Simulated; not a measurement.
Start of a relaxation of (Si,Sn) alloy cell Sn7Si (diamond start), prepared with a machine-learned potential:

```yaml
crystal:
  lattice:
    - [0.00010, 7.59242, 7.59242]
    - [6.28107, 1.11962, 6.47291]
    - [6.28107, 6.47291, 1.11962]
  atoms:
    - { symbol: Sn, position: [0.01120, 0.02082, 0.02084] }
    - { symbol: Sn, position: [0.91074, 0.08925, 0.58925] }
    - { symbol: Sn, position: [0.91074, 0.58925, 0.08925] }
    - { symbol: Sn, position: [0.01120, 0.52084, 0.52082] }
    - { symbol: Sn, position: [0.44714, 0.02084, 0.02084] }
    - { symbol: Si, position: [0.52862, 0.97138, 0.47138] }
    - { symbol: Si, position: [0.52862, 0.47138, 0.97138] }
    - { symbol: Sn, position: [0.44714, 0.52084, 0.52084] }
    - { symbol: Sn, position: [0.09525, 0.15475, 0.15474] }
    - { symbol: Sn, position: [0.21299, 0.08181, 0.58181] }
    - { symbol: Sn, position: [0.21300, 0.58181, 0.08181] }
    - { symbol: Sn, position: [0.09525, 0.65474, 0.65475] }
    - { symbol: Sn, position: [0.67069, 0.07932, 0.07932] }
    - { symbol: Sn, position: [0.62337, 0.08182, 0.58182] }
    - { symbol: Sn, position: [0.62337, 0.58182, 0.08182] }
    - { symbol: Sn, position: [0.67069, 0.57932, 0.57932] }
```

All values below come from PBE (plane waves to 420 eV, PAW). Spin–orbit coupling is left out. Its k-point mesh 4×4×4, Fermi–Dirac width 0.01 eV.

Held fixed: nothing of the cell; free forces relaxed under 0.03 eV/Å.

Problem. What does it relax into, and how much energy is released?

Solution. The energy falls by 2.752 eV, and the end has space group Amm2, which the start had and the run cannot lower.

```yaml
crystal:
  lattice:
    - [-0.00002, 6.50085, 6.50085]
    - [6.53169, 0.00268, 6.49814]
    - [6.53169, 6.49814, 0.00268]
  atoms:
    - { symbol: Sn, position: [0.99901, 0.99982, 0.99982] }
    - { symbol: Sn, position: [0.99892, 0.00108, 0.50108] }
    - { symbol: Sn, position: [0.99892, 0.50108, 0.00108] }
    - { symbol: Sn, position: [0.99901, 0.49982, 0.49982] }
    - { symbol: Sn, position: [0.50134, 0.99982, 0.99982] }
    - { symbol: Si, position: [0.50013, 0.99987, 0.49987] }
    - { symbol: Si, position: [0.50013, 0.49987, 0.99987] }
    - { symbol: Sn, position: [0.50134, 0.49982, 0.49982] }
    - { symbol: Sn, position: [0.12570, 0.12430, 0.12430] }
    - { symbol: Sn, position: [0.14336, 0.11941, 0.61941] }
    - { symbol: Sn, position: [0.14336, 0.61941, 0.11941] }
    - { symbol: Sn, position: [0.12570, 0.62430, 0.62430] }
    - { symbol: Sn, position: [0.61371, 0.13629, 0.13629] }
    - { symbol: Sn, position: [0.61782, 0.11941, 0.61941] }
    - { symbol: Sn, position: [0.61782, 0.61941, 0.11941] }
    - { symbol: Sn, position: [0.61371, 0.63629, 0.63629] }
```
